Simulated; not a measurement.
Space group Pm-3m (No. 221); a = 3.987 Å, b = 3.987 Å, c = 3.987 Å, α = 90.00°, β = 90.00°, γ = 90.00°

| atom | site | symmetry | x | y | z |
|---|---|---|---|---|---|
| K | 1a | m-3m | 0.0000 | 0.0000 | 0.0000 |
| Nb | 1b | m-3m | 0.5000 | 0.5000 | 0.5000 |
| O | 3c | 4/mm.m | 0.0000 | 0.5000 | 0.5000 |

The cell was generated from a structure type, relaxed within its symmetry, and need not be the phase found at ambient conditions.

Q: This cell was relaxed within its symmetry with PBEsol density-functional theory (plane waves, PAW). Can a quasi-harmonic thermal-expansion study be run on it?

A: No: one of the study's cells has modes far below zero and is most likely at no minimum at this level, though too few k-points were not ruled out (phonon / k mesh 3×3×3 / 6×6×6). The program stopped with this message:

```
vibrations stand at or below zero in cell 4 (1.000 modes a cell, the lowest at -201.9 cm⁻¹): the crystal is at no minimum there, or its k-points are too few: type the crystal that it becomes, another pressure, or a denser kpoints.mp_grid, in a new run
```

The program is a quantum-chemistry and plane-wave code.

Keys are those of the program.
